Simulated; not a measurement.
Consider a (111) superlattice of 1 double layers of AlN and 8 of GaN (both in the zinc blende type), in-plane lattice that of AlN; the cell holds Al1N9Ga8 (AlN and GaN held in this type, which need not be the stable form).

The numbers are results of PBE (plane waves to 420 eV, PAW), not measurements. No spin–orbit coupling; PBE gaps are too small against experiment. Its k-point mesh 9×9×1, Fermi–Dirac width 0.01 eV.

Task: Predict its period and gap.

Result: period: 23.84 Å
in-plane lattice vector: 3.113 Å
strain of bulk GaN held on this lattice, in plane and along the normal: -3.20 %, then +1.39 %
PBE gap of the superlattice over the mesh and listed points off it: 1.82 eV
